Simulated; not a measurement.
Consider the energy of the reaction as written. Reaction: Zn (hcp) + 1/2 O2 (gas) → cell A. Negative: the products are lower in energy.

Cell A: a sheet of composition ZnO built on ZnO (wurtzite, P6₃mc) (0001), with 1 atoms on that crystal's sites, 2 atoms, hexagonal cell of 3.28 Å (9.3 Å²), symmetry P-6m2 within 0.02 Å, 0.0 Å thick under 16 Å of vacuum, in-plane vectors held at the crystal's; planes from bottom to top: ZnO, all atoms in one plane; spin state with PBE: run without spin, k-point mesh 10×10×1.
```yaml
crystal:
  lattice:
    - [3.27989, 0.00000, 0.00000]
    - [-1.63995, 2.84047, 0.00000]
    - [0.00000, 0.00000, 16.00000]
  atoms:
    - { symbol: Zn, position: [0.33333, 0.66667, 0.50000] }
    - { symbol: O, position: [0.66667, 0.33333, 0.50000] }
```

Reference: Zn (hcp, P6₃/mmc), 2 atoms in the cell, k-point mesh 30×30×12 on the run's own vectors. Conventional cell: a = b = 2.647 Å, c = 5.025 Å, α = β = 90.00°, γ = 120.00°.

Reference: an isolated O2 molecule (triplet) in a box of 11 × 11 × 13 Å.

Computed with an electronic-structure code (plane waves, PAW), its PAW set soft_1, cutoff 420 eV, 500 eV for r2SCAN. The structures are at rest with PBE, within the held lattices; other levels are single points on them. HSE06 runs on coarser k-point meshes, mended by the PBE difference between the two meshes. Some cells are metallic or hold partly filled levels, where a hybrid on a coarse mesh is less sure. Neutral cells; Fermi-Dirac smearing of at most 0.10 eV in the solids, energies taken to zero width. The lattices are those relaxed with PBE or held as stated, so at other levels the solids can be strained, which adds to the spread. A dispersion term (D3(BJ), or D4 for r2SCAN) was computed beside these levels and is taken off wherever the name lacks it. Space groups of crystals are read within 0.01 Å. No zero-point or thermal terms. Cell A has symmetry P-6m2 within 0.02 Å and got no random move, so less symmetric positions, which may lie lower, weren't tried.

### Question
What is the computed value (r2SCAN)?

### Answer
-2.60 eV, for Zn (hcp) + 1/2 O2 (gas) → cell A.

### Question
List the value at the remaining levels and say how far they part.

### Answer
```csv
Method,value (eV),less r2SCAN
PBE,-2.40,0.20
HSE06,-2.59,0.01
```

The levels shown span 0.20 eV, from r2SCAN (-2.60) to PBE (-2.40).

The program is an electronic-structure code.
